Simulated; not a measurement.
For ZnS (model structure, started from the MnP type and relaxed to the NiAs type, P6₃/mmc, No. 194; run in an orthorhombic cell of 8 atoms, with a and c given for the hexagonal cell of 4 atoms), PBEsol (PAW) gives:

| Quantity | Result |
|---|---|
| lattice parameter a | 3.565 Å |
| c axis length | 5.817 Å |
| formation enthalpy | -0.528 eV/atom |

Task: What does PBE-D3(BJ) (PAW) give for the same quantities?

Result: 
- lattice constant a: 3.572 Å (goes up by 0.2 %)
- lattice parameter c: 5.842 Å (rises by 0.4 %)
- formation enthalpy: -0.548 eV/atom (moves by -0.020 eV/atom)

Changes are worked out from the printed values.

Unless a cell is named, each level is at its own relaxed cell (PBEsol 16.00, PBE-D3(BJ) 16.14 Å³/atom).

The program's density-functional and Hartree–Fock values are scalar-relativistic unless marked +SOC, with PAW data made under PBE.

A model structure was made by putting elements into a prototype or built by hand; it is no filed structure, need not be a known phase, and can be a saddle point held by its symmetry.
